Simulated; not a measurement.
The parent structure is BeTe in the zinc blende structure (space group F-43m, No. 216; a = 5.604 Å). Axes: x, y, z lie along the cube axes.

Calculations: PBEsol, PAW, 420 eV (no spin-orbit coupling).

Strains are applied to the cell and any free atomic positions relax; under biaxial strain the out-of-plane vector relaxes too.

One change was made to it. Results:

```csv
quantity,base,after
"valence-band top at Γ (three highest levels, from the VBM)","0.00, 0.00, 0.00 eV","0.00, -0.13, -0.28 eV"
"pressure (mean of the normal stresses, compression positive)",0.1 kbar,17.4 kbar
band gap,1.84 eV,1.58 eV
```

Problem. Which of these changes matches the shifts?
A) strain tensor (xx, yy, zz, yz, xz, xy) = (−1.33, −0.99, −0.34, +0.82, +0.27, +1.22) %
B) biaxial strain +4.51 %, plane normal [001], relaxed out of plane
C) biaxial strain +1.02 %, plane normal [001], relaxed out of plane

Solution. A, strain tensor (xx, yy, zz, yz, xz, xy) = (−1.33, −0.99, −0.34, +0.82, +0.27, +1.22) %. For comparison, the band gap in the other runs: biaxial strain +1.02 %, plane normal [001], relaxed out of plane gives 1.72 eV; biaxial strain +4.51 %, plane normal [001], relaxed out of plane gives 1.39 eV.

With Te present, leaving out spin-orbit coupling can change the band edges. No phonon test of stability was made.
